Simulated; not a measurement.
A calculation on SrSnO3 (I4/mcm, No. 140, 10 atoms in the cell; start mp-12867; a measured phase of this formula has another space group) returned lattice constant a 5.601 Å, lattice parameter c 8.168 Å, equilibrium volume per atom 12.81 Å³/atom.

Question: Which level of theory produced these numbers?
(A) PBEsol
(B) PBE-D3(BJ)
(C) LDA
(D) r²SCAN-D4

Answer: C, LDA

The others give: PBEsol 5.661 Å, 8.243 Å, 13.21 Å³/atom; r²SCAN-D4 5.662 Å, 8.213 Å, 13.17 Å³/atom; PBE-D3(BJ) 5.692 Å, 8.293 Å, 13.43 Å³/atom.

Unless a cell is named, each level is at its own relaxed cell (LDA 12.81, PBE-D3(BJ) 13.43, PBEsol 13.21, r²SCAN-D4 13.17 Å³/atom).

Caveats: the relaxation could not lower the start's symmetry, so the cell can be a saddle point above a distorted one (PBEsol, r²SCAN-D4, PBE-D3(BJ), LDA). The program's density-functional and Hartree–Fock values are scalar-relativistic unless marked +SOC, with PAW data made under PBE.

A start named mp-… is a Materials Project structure, which need not be a measured phase.
